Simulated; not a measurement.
Start of a relaxation of a free zigzag chain of K atoms:

```
CELL_PARAMETERS angstrom
     13.50000     0.00000     0.00000
      0.00000    11.00000     0.00000
      0.00000     0.00000     7.14000
ATOMIC_POSITIONS crystal
  K  0.41444 0.50000 0.00000
  K  0.58556 0.50000 0.50000
```

These are PBE (plane waves to 420 eV, PAW) values and carry that method's errors. Mesh 1×1×44. No spin polarisation, so a magnetic state wasn't tested. It repeats along c; a and b span vacuum. A hypothetical model. Fermi–Dirac width 0.02 eV. Atoms and the period are free.

Q: What does it relax into, and how much energy is released?

A: The free energy falls by 0.160 eV a period.

```
CELL_PARAMETERS angstrom
     13.50000     0.00000     0.00000
      0.00000    11.00000     0.00000
      0.00000     0.00000     4.45043
ATOMIC_POSITIONS crystal
  K  0.35402 0.50000 0.00000
  K  0.64598 0.50000 0.50000
```
